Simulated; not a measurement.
System: TiO₂ (Pnma, No. 62, 12 atoms in the cell; start mp-9173; a measured phase of this formula has another space group). Method: PBEsol (plane waves, PAW).

Numerical settings: plane-wave cutoff 500 eV, 4×14×8 k mesh (along the axes of the cell as run), gaussian smearing 0.02 eV, no spin polarisation, scalar-relativistic PAW data made under PBE.

Cell (relaxed at this level):

```yaml
crystal:
  lattice:
    - [9.38782, 0.00000, 0.00000]
    - [0.00000, 2.94535, 0.00000]
    - [0.00000, 0.00000, 4.89750]
  atoms:
    - { symbol: Ti, position: [0.63680, 0.25000, 0.57757] }
    - { symbol: Ti, position: [0.36320, 0.75000, 0.42243] }
    - { symbol: Ti, position: [0.86320, 0.75000, 0.07757] }
    - { symbol: Ti, position: [0.13680, 0.25000, 0.92243] }
    - { symbol: O, position: [0.47220, 0.25000, 0.29434] }
    - { symbol: O, position: [0.52780, 0.75000, 0.70566] }
    - { symbol: O, position: [0.02780, 0.75000, 0.79434] }
    - { symbol: O, position: [0.97220, 0.25000, 0.20566] }
    - { symbol: O, position: [0.26613, 0.25000, 0.63050] }
    - { symbol: O, position: [0.73387, 0.75000, 0.36950] }
    - { symbol: O, position: [0.23387, 0.75000, 0.13050] }
    - { symbol: O, position: [0.76613, 0.25000, 0.86950] }
```

Problem. Estimate the band gap that the calculation returns.

Solution. 
- band gap = 2.58 eV (on the SCF k mesh)

Note: the relaxation could not lower the start's symmetry, so the cell can be a saddle point above a distorted one.

The computed numbers hold no vibrational or temperature effects.

A start named mp-… is a Materials Project structure, which need not be a measured phase.
